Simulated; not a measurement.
InP (R3m), PBEsol with spin-orbit coupling, rigid bands run with an electronic-structure code: Condition of this run: uniaxial stress along [111] of 1 GPa (compression positive) (the target of the relaxation). band gap 0.53 eV, N_c = 3.11e17 cm⁻³ and N_v = 1.14e19 cm⁻³ at 300 K, direction-averaged conductivity masses of 0.0580 mₑ (electrons) and 0.422 mₑ (holes). Take k_BT = 0.02585 eV.

Problem. Find the intrinsic carrier density and the intrinsic Fermi level.

Solution. n_i = √(N_c N_v) exp(−E_g/2k_BT) = 1.88e18 × exp(−10.25) = 6.7e13 cm⁻³. The level lies (k_BT/2) ln(N_v/N_c) = 47 meV from mid-gap (positive towards the conduction band). Each 0.1 eV added to the gap lowers n_i by a factor of 6.9.

Problem. What thermal injection velocity √(2k_BT/πm) limits a ballistic channel?

Solution. 2.23e7 cm/s for electrons and 8.28e6 cm/s for holes, a ratio of √(m_h/m_e) = 2.70, for dilute carriers.

Rigid, parabolic bands with the computed gap; masses take one relaxation time for all states. PBEsol makes the gap of InP far too small, so this n_i is orders of magnitude above that of the real material. Under this stress holes are much lighter along [111] than across it, so the hole velocity from the averaged mass holds for no particular channel direction.
